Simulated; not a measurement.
Starting structure for a constructed model of the (111) surface of germanium, (√3x√3)R30° Al adatom at H3 (bottom of the slab: 3 H on 3 bottom sites).

```
CELL_PARAMETERS angstrom
      6.10940     3.52727     0.00000
     -6.10940     3.52727     0.00000
      0.00000     0.00000    29.50000
ATOMIC_POSITIONS crystal
  Ge 0.00000 0.00000 0.32826
  Ge 0.33333 0.66667 0.32826
  Ge 0.66667 0.33333 0.32826
  Ge 0.00000 0.66667 0.35645
  Ge 0.33333 0.33333 0.35645
  Ge 0.66667 0.00000 0.35645
  Ge 0.00000 0.66667 0.44099
  Ge 0.33333 0.33333 0.44099
  Ge 0.66667 0.00000 0.44099
  Ge 0.00000 0.33333 0.46918
  Ge 0.33333 0.00000 0.46918
  Ge 0.66667 0.66667 0.46918
  Ge 0.00000 0.33333 0.55372
  Ge 0.33333 0.00000 0.55372
  Ge 0.66667 0.66667 0.55372
  Ge 0.00000 0.00000 0.58191
  Ge 0.33333 0.66667 0.58191
  Ge 0.66667 0.33333 0.58191
  Ge 0.00000 0.00000 0.66645
  Ge 0.33333 0.66667 0.66645
  Ge 0.66667 0.33333 0.66645
  Ge 0.00000 0.66667 0.69464
  Ge 0.33333 0.33333 0.69464
  Ge 0.66667 0.00000 0.69464
  H  0.00000 0.00000 0.27504
  H  0.33333 0.66667 0.27504
  H  0.66667 0.33333 0.27504
  Al 0.00000 0.33333 0.72496
```

Method: PBE (plane waves to 420 eV, PAW).

Set-up: 28 atoms, 13.3 Å thick at the start with caps and adatoms (thin: gaps and levels are the slab's own); mesh 5x5x1; 0.025 eV smearing; dipole correction on; 6 atoms held, the rest relaxed; symmetry of the start imposed; no spin (no spin-polarised run to compare, though such a face may carry moments), no spin-orbit, no U. Held atoms (counted from 1): 1, 2, 3, 4, 5, 6.

### Question
Which atoms move most when this structure relaxes, how far, and what energy is gained?

### Answer
the energy falls by 0.49 eV. In PBE it lies 0.08 eV a 1x1 cell over the lowest computed structure of the same composition ((√3x√3)R30° Al adatom at T4). Moves over a fifth of the largest (Å, atoms counted from 1):

```csv
atom,Δx,Δy,Δz
Al28,0.00,0.00,0.48
Ge22,0.02,-0.01,0.13
Ge23,-0.02,-0.01,0.13
Ge24,0.00,0.03,0.13
```

Path of the relaxation:

| step | E − E_final (eV) | largest force component (eV/Å) |
|---|---|---|
| 1 | 0.485 | 1.248 |
| 2 | 0.094 | 0.581 |
| 3 | 0.016 | 0.191 |
| 4 | 0.004 | 0.076 |
| 5 | 0.003 | 0.080 |
| 6 | 0.000 | 0.008 |
| 7 | 0.000 | 0.008 |
